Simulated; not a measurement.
Effect of uniaxial strain ε_xx = −2.40 % on GaN

Consider GaN in the wurtzite structure (space group P6_3mc, No. 186; a = 3.2184 Å, c = 5.2432 Å). Axes: x lies along a and z along c of the hexagonal cell.

The change: the cell is compressed by 2.40 % along x with no lateral relaxation, atoms relaxed at fixed cell.

All numbers come from PBE/PAW, no SOC. Settings: 12×12×6 k-points, 0.05 eV Fermi–Dirac smearing.

```tsv
quantity	base	changed	shift
volume per atom	11.76 Å³	11.48 Å³	-0.28 Å³
space group	P6_3mc (No. 186)	Cmc2_1 (No. 36)	–
shortest interatomic distance	1.967 Å	1.948 Å	-0.0196 Å
energy relative to the base (free energy F)	0 meV/atom	+7.1 meV/atom	+7.1 meV/atom
pressure (mean of the normal stresses, compression positive)	0.00 GPa	4.39 GPa	+4.39 GPa
band gap	1.71 eV	1.75 eV	+0.04 eV
gap character	direct at Γ	direct at Γ	–
electron mass	0.14 mₑ along c, 0.16 mₑ across (at Γ)	0.15 mₑ along z, 0.17 mₑ across (at Γ)	–
hole mass	–	0.16 mₑ along x, 2.0 mₑ across (at Γ)	–
valence-band top at Γ (three highest levels, from the VBM)	0.00, 0.00, -0.04 eV	0.00, -0.14, -0.19 eV	–
largest internal atomic displacement	–	0.015 Å	–
stress (xx, yy, zz, yz, xz, xy; compression positive)	–	(8.22, 2.93, 2.03, 0.00, 0.00, 0.00) GPa	–
```

Final structure:

```
GaN
1.0
    3.14113     0.00000     0.00000
   -1.57056     2.78719     0.00000
    0.00000     0.00000     5.24320
Ga N
2 2
Direct
  0.33389   0.66778   0.00115
  0.66611   0.33222   0.50115
  0.33585   0.67170   0.37585
  0.66415   0.32830   0.87585
```

Effective masses come from finite differences of ±0.01 Å⁻¹. No phonon test of stability was made. k-point labels follow each cell's own Brillouin zone.
